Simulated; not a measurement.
The parent structure is SnSe in the GeS type structure (space group Pnma, No. 62; a = 11.2300 Å, b = 4.1118 Å, c = 4.2359 Å). Axes: x, y, z lie along a, b, c of the conventional cell.

Perturbation: uniaxial strain ε_zz = −1.05 %, all other strain components held at zero; the atoms relax in the strained cell.

Levels (PAW, earlier PAW set): PBEsol-D3(BJ) (420 eV, without spin-orbit coupling); r2SCAN (500 eV, no spin-orbit coupling).

The geometry is relaxed with PBEsol-D3(BJ).

| Quantity | Value |
|---|---|
| PBEsol-D3(BJ) band gap | 0.11 eV |
| PBEsol-D3(BJ) gap character | indirect, Γ–Z (83 % along) → Γ–Z (17 % along) |
| PBEsol-D3(BJ) smallest direct gap | 0.51 eV |

With r2SCAN at the same geometry, the band gap rises by 0.11 eV, from 0.11 eV to 0.22 eV; the gap character becomes indirect, Γ–Z (83 % along) → Γ (PBEsol-D3(BJ): indirect, Γ–Z (83 % along) → Γ–Z (17 % along)); the smallest direct gap grows by 0.18 eV, from 0.51 eV to 0.69 eV.

Single points use the geometry relaxed with PBEsol-D3(BJ). Whether these cells are dynamically stable was not tested. The D3 term's C6 switches between coordination references near this geometry, which can add small steps to energies. The zero or small gap of SnSe can change with the level of theory.
